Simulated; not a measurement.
Start of a relaxation of MoSe2 on TaS2 (TaS2 trigonal-prismatic (1H); MoSe2 trigonal-prismatic (1H); layers strained to one cell):

```xyz
6
Lattice="3.3128 0.0000 0.0000 -1.6564 2.8690 0.0000 0.0000 0.0000 27.5800" Properties=species:S:1:pos:R:3 pbc="T T T"
S      1.6564     0.9563     9.0000
Ta     0.0000     1.9127    10.5700
S      1.6564     0.9563    12.1400
Se     1.6564     0.9563    15.2400
Mo     0.0000     0.0000    16.9100
Se     1.6564     0.9563    18.5800
```

Computed with PBE (plane waves to 420 eV, PAW). Spin–orbit coupling is left out; the runs are not spin-polarised. Its k-point mesh 15×15×1, Fermi–Dirac width 0.05 eV. A dipole correction is on.

Without a dispersion term the force test is met over a range of spacings. Held fixed: the whole cell; free forces relaxed under 0.012 eV/Å.

Q: What does it relax into, and how much energy is released?

A: The energy falls by 0.150 eV, and the end has space group P3m1, which the start had and the run cannot lower; the largest move of an atom within the cell is 0.618 Å (Se6).

```xyz
6
Lattice="3.3128 0.0000 0.0000 -1.6564 2.8690 0.0000 0.0000 0.0000 27.5800" Properties=species:S:1:pos:R:3 pbc="T T T"
S      1.6564     0.9563     8.3825
Ta     0.0000     1.9127     9.9531
S      1.6564     0.9563    11.5252
Se     1.6564     0.9563    15.8542
Mo     0.0000     0.0000    17.5266
Se     1.6564     0.9563    19.1984
```
